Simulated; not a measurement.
We look at the energy of one form of WO3 over another. The value is E(A) − E(B), in meV per atom.

A: WO3 (P4/nmm), 8 atoms in the cell; spin state with PBE: run without spin, k-point mesh 8×6×6 on the run's own vectors.
```
CELL_PARAMETERS angstrom
      0.00000     0.00000     4.01641
      5.34258     0.00000     0.00000
      0.00000     5.34258     0.00000
ATOMIC_POSITIONS crystal
  W  0.93107 0.50000 0.00000
  W  0.06893 0.00000 0.50000
  O  0.49526 0.50000 0.00000
  O  0.50474 0.00000 0.50000
  O  0.00000 0.25000 0.25000
  O  0.00000 0.25000 0.75000
  O  0.00000 0.75000 0.75000
  O  0.00000 0.75000 0.25000
```

B: WO3 (Pbca), 32 atoms in the cell; this is a cell whose start was taken from, or built on, an entry of a structure database, and that this text hasn't matched to a measured one; spin state with PBE: run without spin, k-point mesh 5×5×5 on the run's own vectors.
```xyz
32
Lattice="0.0000 -7.5177 0.0000 -7.7300 0.0000 -0.0119 0.0128 0.0000 -7.8792" Properties=species:S:1:pos:R:3 pbc="T T T"
W     -4.0722    -5.6631    -6.1503
W     -3.6449    -1.8547    -1.7408
W     -3.6385    -1.9042    -5.6803
W     -4.0787    -5.6136    -2.2107
W     -0.2079    -5.6635    -5.6750
W     -7.5092    -1.8542    -2.2161
W     -7.5028    -1.9047    -6.1557
W     -0.2143    -5.6131    -1.7354
O     -7.8090    -5.7142    -7.8635
O      0.0918    -1.8036    -0.0276
O      0.0983    -1.9553    -3.9671
O     -7.8154    -5.5625    -3.9239
O     -3.9505    -5.7134    -3.9734
O     -3.7667    -1.8044    -3.9177
O     -3.7602    -1.9545    -7.8572
O     -3.9569    -5.5633    -0.0338
O     -7.7213    -0.0034    -5.8416
O      0.0042    -7.5144    -2.0495
O      0.0106    -3.7623    -5.9891
O     -7.7278    -3.7555    -1.9020
O     -3.8491    -3.7624    -5.8365
O     -3.8680    -3.7554    -2.0546
O     -3.8616    -0.0035    -5.9942
O     -3.8556    -7.5142    -1.8969
O     -5.7228    -1.8785    -5.9458
O     -1.9943    -5.6393    -1.9452
O     -1.9879    -5.6373    -5.8848
O     -5.7293    -1.8804    -2.0063
O     -1.8579    -1.8729    -5.8845
O     -5.8592    -5.6449    -2.0066
O     -5.8528    -5.6317    -5.9462
O     -1.8644    -1.8860    -1.9449
```

All numbers come from an electronic-structure code, plane waves with PAW, its PAW set soft_1, cutoff 420 eV. The structures are at rest with PBE; other levels are single points on them. HSE06 runs on coarser k-point meshes, mended by the PBE difference between the two meshes. Neutral cells; Fermi-Dirac smearing of at most 0.05 eV in the solids, energies taken to zero width. The lattices are those relaxed with PBE, so at other levels the solids can be strained, which adds to the spread. Larger cells are relaxed from a start prepared with the learned potential CHGNet, on a coarser mesh till forces fall under 0.03 eV/Å, which some starts already meet. A dispersion term (D3(BJ), or D4 for r2SCAN) was computed beside these levels and is taken off wherever the name lacks it. Space groups of crystals are read within 0.01 Å. Nuclei at rest; no vibrational terms. No structure search was made; lower ones may exist. The runs are scalar-relativistic, without spin-orbit coupling. The d electrons get no Hubbard U.

Estimate the value that PBE returns for this input.

6 meV/atom for A less B, so WO3 (Pbca) (B) lies lower.

List the value at the remaining levels and say how far they part.


```
Method  value (meV/atom)  less PBE
------  ----------------  --------
HSE06                  8         2
```

The levels shown span only 2 meV/atom, too little to tell them apart.
